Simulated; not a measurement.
# What holes 1.0×10^21 cm⁻³ does to InP

Start from InP in the wurtzite structure (space group P6_3mc, No. 186; a = 4.207 Å, c = 6.903 Å; a model cell, its experimental status unchecked).

Perturbation: hole doping at 1.0×10^21 cm⁻³ (0.106 per cell), with a uniform compensating background at fixed cell and a 300 K Fermi–Dirac width.

The values are results of DFT with PBE, PAW potentials and a 420 eV plane-wave cutoff, no spin-orbit coupling, earlier PAW set, not measurements. Γ-centred 16×16×9 mesh, Fermi–Dirac width 0.0259 eV.

The gap between the host's bands grows by 0.02 eV to 0.52 eV and the gap character stays direct at Γ. The Fermi level relative to the doped band's edge (positive inside the band; to 0.05 eV) is +0.25 eV.

Cost of the whole job for the changed cell (relaxation, final SCF and bands): around 70 core-seconds (rough).

Carriers are added with a uniform compensating background; total energy and stress of such cells depend on the potential's zero and are not compared; many-body gap narrowing is missing at this level. No phonon test of stability was made. This is not the structure that InP has at room temperature and ambient pressure.
